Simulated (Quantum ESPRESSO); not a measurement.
Checking a run of Quantum ESPRESSO on Ti (P6_3/mmc, 2 atoms in the cell). The aim is a self-consistent single point with DFT, PBE, plane waves, PseudoDojo standard norm-conserving (PBE) pseudopotentials.

The input file:

```fortran
&control
 calculation = 'scf'
 prefix = 'scf'
 outdir = './out'
 pseudo_dir = './'
 tprnfor = .true.
 tstress = .true.
/
&system
 ibrav = 0
 nat = 2
 ntyp = 1
 ecutwfc = 85
 occupations = 'smearing'
 smearing = 'gauss'
 degauss = 0.0073499
/
&electrons
 conv_thr = 1.0d-9
/
ATOMIC_SPECIES
Ti    47.8670  Ti.upf
ATOMIC_POSITIONS crystal
Ti    0.3333333333    0.6666666667    0.2500000000
Ti    0.6666666667    0.3333333333    0.7500000000
K_POINTS automatic
9 9 5  1 1 1
CELL_PARAMETERS bohr
   2.9439496783     0.0000000000     0.0000000000
  -1.4719748391     2.5495352088     0.0000000000
   0.0000000000     0.0000000000     4.6538530936
```

Output, abridged:

```
     Message from routine setup:
     using ibrav=0 with symmetry is DISCOURAGED, use correct ibrav instead
     G-vector sticks info
     --------------------
     sticks:   dense  smooth     PW     G-vecs:    dense   smooth      PW
   [... lines left out ...]

     ./Ti.upf
     Pseudo is Norm-conserving + core correction, Zval = 12.0
     Using radial grid of 1586 points,  6 beta functions with:

     atomic species   valence    mass     pseudopotential
     Ti               12.00    47.86700     Ti( 1.00)

     24 Sym. Ops., with inversion, found (12 have fractional translation)

   Cartesian axes

     site n.     atom                  positions (alat units)
         1        Ti     tau(   1) = (  -0.0000000   0.5773503   0.3952049  )
         2        Ti     tau(   2) = (   0.5000000   0.2886751   1.1856146  )

     number of k points=    75  Gaussian smearing, width (Ry)=  0.0073
                       cart. coord. in units 2pi/alat
        k(    1) = (   0.0555556   0.0962250   0.0632583), wk =   0.0197531
        k(    2) = (   0.0555556   0.0962250   0.1897750), wk =   0.0197531
        k(    3) = (   0.0555556   0.0962250  -0.3162916), wk =   0.0098765
   [... 72 lines left out ...]

     Dense  grid:     3681 G-vectors     FFT dimensions: (  18,  18,  30)

     Initial potential from superposition of free atoms

     starting charge      23.9968, renormalised to      24.0000
     Self-consistent Calculation

     iteration #  1     ecut=    85.00 Ry     beta= 0.70

     Threshold (ethr) on eigenvalues was too large:
     Diagonalizing with lowered threshold

     total energy              =    -228.71165884 Ry
     estimated scf accuracy    <       0.08171315 Ry

     iteration #  2     ecut=    85.00 Ry     beta= 0.70

     total energy              =    -228.71747101 Ry
     estimated scf accuracy    <       0.00280815 Ry

     iteration #  3     ecut=    85.00 Ry     beta= 0.70

     total energy              =    -228.71795216 Ry
     estimated scf accuracy    <       0.00010779 Ry

     iteration #  4     ecut=    85.00 Ry     beta= 0.70

     total energy              =    -228.71796700 Ry
     estimated scf accuracy    <       0.00000013 Ry

     iteration #  5     ecut=    85.00 Ry     beta= 0.70

     total energy              =    -228.71796761 Ry
     estimated scf accuracy    <          8.6E-09 Ry

     iteration #  6     ecut=    85.00 Ry     beta= 0.70
     End of self-consistent calculation

     the Fermi energy is    85.2101 ev

!    total energy              =    -228.71796761 Ry
     estimated scf accuracy    <          2.4E-10 Ry
     smearing contrib. (-TS)   =      -0.00031590 Ry
     internal energy E=F+TS    =    -228.71765172 Ry

     convergence has been achieved in   6 iterations

     Forces acting on atoms (cartesian axes, Ry/au):

     atom    1 type  1   force =     0.00000000    0.00000000    0.00000000
     atom    2 type  1   force =     0.00000000    0.00000000    0.00000000

     Total force =     0.000000     Total SCF correction =     0.000000

          total   stress  (Ry/bohr**3)                   (kbar)     P=    72957.33
   0.48591401  -0.00000000  -0.00000000        71480.42       -0.00       -0.00
  -0.00000000   0.48591401  -0.00000000           -0.00    71480.42       -0.00
   0.00000000   0.00000000   0.51603347            0.00        0.00    75911.14

   JOB DONE.
```

Question: Is anything amiss in this input, and did it matter?

Answer: The run is not sound. The fault is this: cell lengths typed in angstrom where bohr is read. Bohr and ångström differ by a factor of 1.89; the cell that the program reads is then far too large or far too small. To fix it, give the lengths in the unit that the key or card expects. The run converged in 6 iterations without an error; against the sound input the free energy goes up by 59.2 eV/atom and the pressure goes from -0.41 to 7296 GPa.

An input that runs soundly differs in these lines (not the only fix; some lines may just follow from the change or write a value another way):
```diff
-   2.9439496783     0.0000000000     0.0000000000
-  -1.4719748391     2.5495352088     0.0000000000
-   0.0000000000     0.0000000000     4.6538530936
+   5.5632597838     0.0000000000     0.0000000000
+  -2.7816298919     4.8179243006     0.0000000000
+   0.0000000000     0.0000000000     8.7945094840
```

With that input, the run converged in 12 iterations: free energy E − TS -3230.2918 eV; Fermi level (on the code's own zero) 13.35 eV; pressure -0.41 GPa (DFT, PBE, plane waves, PseudoDojo standard norm-conserving (PBE) pseudopotentials).

On the sound input: the starting cell comes from a database of computed structures (which also holds hypothetical and non-ambient phases and stackings), without a prior relaxation at this level. Its lattice was rescaled by a random factor within 2.5 % of one. Spin polarisation is off.
